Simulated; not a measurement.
Start of a relaxation of rock-salt MgO (1 1 0) on zinc-blende GaSb (1 1 0) (film strained to the substrate, started from cuts of the bulks and a machine-learned relaxation; slabs Ga6Sb6 and Mg16O16, which can lie off the formulas), prepared with a machine-learned potential:

```xyz
44
Lattice="4.3930 0.0000 -0.0952 4.3930 6.2126 -0.2085 -2.7716 -3.0782 25.8875" Properties=species:S:1:pos:R:3 pbc="T T T"
Ga     2.6179    -0.3577     3.4744
Ga     4.4333     2.6411     0.6321
Ga     3.0701     0.0202     7.7350
Ga     5.0833     2.9492     5.3198
Ga     3.4873     0.3717    12.3056
Ga     5.5154     3.2471     9.6300
Sb     2.2999     1.1392     1.2939
Sb     4.8219     4.3139     3.0265
Sb     2.9028     1.4057     5.4684
Sb     5.2594     4.6648     7.3952
Sb     3.3228     1.6923     9.8896
Sb     5.6608     5.0783    11.6142
Mg    -0.8079    -0.7610    15.7611
Mg     3.5852     2.4085    15.6022
Mg     1.3515     0.7883    14.3333
Mg     5.7508     3.9007    14.1448
Mg     3.6545     2.4405    18.6022
Mg    -0.7384    -0.6625    18.7513
Mg     5.8192     3.9665    17.0784
Mg     1.4263     0.8629    17.2360
Mg    -0.6764    -0.6091    21.6954
Mg     3.7178     2.5007    21.5517
Mg     1.4899     0.9121    20.1817
Mg     1.4900    -2.1837    20.2397
Mg     3.7790     2.5518    24.4930
Mg    -0.6000    -0.5570    24.5617
Mg     1.5573    -2.1667    23.2418
Mg     1.5566     1.0254    23.1666
O      3.5504     0.7944    14.2330
O      3.5543     3.9046    14.3012
O      1.3902    -0.7062    15.7712
O      1.3895     2.3616    15.6861
O      3.6235     3.9681    17.1607
O      3.6217     0.8613    17.1548
O      1.4580     2.4411    18.6502
O      1.4586    -0.6624    18.7207
O      3.6857     0.9172    20.1153
O     -0.7072    -2.1900    20.2800
O      1.5204    -0.6075    21.6674
O      1.5207     2.4956    21.5677
O     -0.6422    -2.1218    23.2190
O      3.7515     0.9626    23.0711
O      1.5820     2.5519    24.4555
O      1.5953    -0.5254    24.5442
```

The numbers are results of PBE (plane waves to 420 eV, PAW), not measurements. Spin–orbit coupling is left out; the runs are not spin-polarised. Its k-point mesh 6×4×1, Fermi–Dirac width 0.05 eV.

Held fixed: cell quantities a, b, gamma; free forces relaxed under 0.04 eV/Å.

Problem. What does it relax into, and how much energy is released?

Solution. The energy falls by 0.911 eV, and the end has space group P1.

```xyz
44
Lattice="4.3903 -0.0024 -0.1804 4.3863 6.2065 -0.4212 -3.2691 -3.6044 25.9646" Properties=species:S:1:pos:R:3 pbc="T T T"
Ga     2.6145    -0.2558     3.4157
Ga     4.6853     2.5856     0.6892
Ga     2.8076     0.0008     7.7026
Ga     4.8902     3.0026     5.0170
Ga     3.0092    -0.0594    12.0446
Ga     5.0836     3.0998     9.3106
Sb     2.5050     1.1558     1.1474
Sb     4.7893     4.4503     2.7347
Sb     2.7076     1.4794     5.4353
Sb     4.9886     4.6630     7.1581
Sb     2.9069     1.6316     9.8597
Sb     5.1880     4.6956    11.4541
Mg    -1.2353    -1.2713    15.7441
Mg     3.1517     1.9005    15.4112
Mg     0.9048     0.2242    14.2942
Mg     5.2923     3.3887    13.9472
Mg     3.2773     1.9929    18.4398
Mg    -1.1105    -1.1136    18.7518
Mg     5.4121     3.4873    16.8566
Mg     1.0236     0.3833    17.1521
Mg    -0.9876    -0.9943    21.7091
Mg     3.4003     2.1119    21.4006
Mg     1.1466     0.5014    20.1152
Mg     1.1485    -2.6045    20.2340
Mg     3.5208     2.2462    24.3095
Mg    -0.8682    -0.9202    24.5678
Mg     1.2738    -2.5216    23.2432
Mg     1.2728     0.6532    23.1421
O      3.0905     0.3037    14.0024
O      3.0990     3.3738    14.1128
O      0.9622    -1.2079    15.7149
O      0.9570     1.8355    15.5215
O      3.2178     3.4871    16.9674
O      3.2163     0.3780    17.0022
O      1.0822     1.9870    18.5282
O      1.0856    -1.1057    18.6844
O      3.3409     0.4954    20.0090
O     -1.0471    -2.5988    20.3159
O      1.2099    -0.9899    21.6797
O      1.2042     2.1063    21.4668
O     -0.9245    -2.4615    23.2688
O      3.4667     0.5868    23.0325
O      1.3234     2.2214    24.3256
O      1.3353    -0.8254    24.6702
```
